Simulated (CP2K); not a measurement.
Band structure of MoSe2 (P6_3/mmc, 6 atoms in the cell).

```
MoSe2
1.0
    3.34899     0.00000     0.00000
   -1.67450     2.90031     0.00000
    0.00000     0.00000    13.99275
Mo Se
2 4
Direct
  0.00000   0.00000   0.25000
  0.00000   0.00000   0.75000
  0.33333   0.66667   0.36895
  0.66667   0.33333   0.63105
  0.66667   0.33333   0.86895
  0.33333   0.66667   0.13105
```

Computed with PBE, GPW, DZVP-MOLOPT-SR-GTH basis, GTH-PBE potentials (GTH_POTENTIALS) in CP2K 2026.2.

Settings: CUTOFF = 500 Ry; REL_CUTOFF = 40 Ry; KPOINTS/SCHEME = MONKHORST-PACK 7 7 2; GAMMA_CENTERED = T; XC_FUNCTIONAL = PBE; Mo/BASIS_SET = DZVP-MOLOPT-SR-GTH; Mo/POTENTIAL = GTH-PBE-q14; Se/BASIS_SET = DZVP-MOLOPT-SR-GTH; Se/POTENTIAL = GTH-PBE-q6; METHOD = GPW; EPS_DEFAULT = 1e-10; EXTRAPOLATION = USE_GUESS; NGRIDS = 5; SCF_GUESS = ATOMIC.

The starting cell comes from a database of computed structures (which also holds hypothetical and non-ambient phases and stackings), without a prior relaxation at this level. Its lattice was rescaled by a random factor within 2.5 % of one. Values carry the incompleteness of an atom-centred basis.

Q: Predict the gap along the standard path and the places of the band edges.

A: The gap along the path is 1.14 eV, from Γ to K; the smallest direct gap on it is 1.38 eV. Another conduction valley lies within 0.1 eV, so the order of the valleys is not sure.

Levels in eV from the top of the valence band on the SCF mesh, bands 23 to 27:
```csv
point,23,24,25,26,27
Γ,-1.46,-1.16,-0.70,0.00,2.48
M,-1.05,-1.02,-0.96,-0.81,1.54
K,-2.34,-2.34,-0.24,-0.24,1.14
A,-1.46,-1.46,-0.19,-0.19,2.50
L,-1.00,-1.00,-0.89,-0.89,1.55
H,-2.33,-2.33,-0.23,-0.23,1.15
```

Higher empty bands are left out: an atom-centred basis made for the valence describes them poorly.
